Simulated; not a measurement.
A computed series for hypothetical fluorite PdCl2: response to strain

Consider PdCl$_{2}$ in the fluorite structure (space group Fm-3m, No. 225; ferromagnetic; a hypothetical phase, not in the database extracts checked; relaxed with 0.1 eV smearing).

```yaml
crystal:
  lattice:
    - [0.00000, 3.08296, 3.08296]
    - [3.08296, 0.00000, 3.08296]
    - [3.08296, 3.08296, 0.00000]
  atoms:
    - { symbol: Pd, position: [0.00000, 0.00000, 0.00000] }
    - { symbol: Cl, position: [0.25000, 0.25000, 0.25000] }
    - { symbol: Cl, position: [0.75000, 0.75000, 0.75000] }
```

Cartesian axes are those of the cell as printed.

Strains are applied to the cell and any free atomic positions relax; under biaxial strain the out-of-plane vector relaxes too.

Method: plane-wave PAW DFT at the PBEsol level (unnamed code 420 eV), no SOC.

Notes on the quantities. pressure: mean of the normal stresses, compression positive.

```json
[
 {"case": "base", "pressure": "0.0 GPa", "largest site moment": "0.95 μB", "shortest interatomic distance": "2.670 Å", "space group": "Fm-3m (No. 225)"},
 {"case": "biaxial strain −2.42 %, plane normal [001], relaxed out of plane", "pressure": "2.7 GPa", "largest site moment": "0.90 μB", "shortest interatomic distance": "2.640 Å", "space group": "I4/mmm (No. 139)"},
 {"case": "biaxial strain +2.70 %, plane normal [111], relaxed out of plane", "pressure": "4.1 GPa", "largest site moment": "0.00 μB", "shortest interatomic distance": "2.342 Å", "space group": "R-3m (No. 166)"},
 {"case": "isotropic strain −1.20 %", "pressure": "2.8 GPa", "largest site moment": "0.90 μB", "shortest interatomic distance": "2.638 Å", "space group": "Fm-3m (No. 225)"},
 {"case": "isotropic strain +1.12 %", "pressure": "-2.2 GPa", "largest site moment": "0.98 μB", "shortest interatomic distance": "2.700 Å", "space group": "Fm-3m (No. 225)"},
 {"case": "isotropic strain +3.02 %", "pressure": "-5.0 GPa", "largest site moment": "1.02 μB", "shortest interatomic distance": "2.751 Å", "space group": "Fm-3m (No. 225)"},
 {"case": "isotropic strain +3.25 %", "pressure": "-5.3 GPa", "largest site moment": "1.03 μB", "shortest interatomic distance": "2.757 Å", "space group": "Fm-3m (No. 225)"},
 {"case": "uniaxial strain ε_yy = −4.22 %", "pressure": "3.4 GPa", "largest site moment": "0.88 μB", "shortest interatomic distance": "2.633 Å", "space group": "I4/mmm (No. 139)"},
 {"case": "uniaxial strain ε_zz = −3.02 %", "pressure": "2.4 GPa", "largest site moment": "0.90 μB", "shortest interatomic distance": "2.643 Å", "space group": "I4/mmm (No. 139)"},
 {"case": "uniaxial strain ε_zz = +1.83 %", "pressure": "-1.2 GPa", "largest site moment": "0.96 μB", "shortest interatomic distance": "2.686 Å", "space group": "I4/mmm (No. 139)"}
]
```

Other magnetic orders, which the real material may have, were not ruled out. Whether these cells are dynamically stable was not tested. Seeded moments were not kept for biaxial strain +2.70 %, plane normal [111], relaxed out of plane. The moments depend on the smearing: with 0.05 eV the unstrained cell has 1.06 μB on Pd instead of 0.95 μB, a larger change than the strains cause in the rows that stay magnetic. No Hubbard U is applied, and correlation can decide whether such a compound is a metal. Under biaxial strain +2.70 %, plane normal [111], relaxed out of plane the cell is under compression although it is stretched in the plane: it has collapsed along the normal into a non-magnetic state. This row therefore doesn't continue the base's elastic response, and it leaves open whether the base is a local minimum.
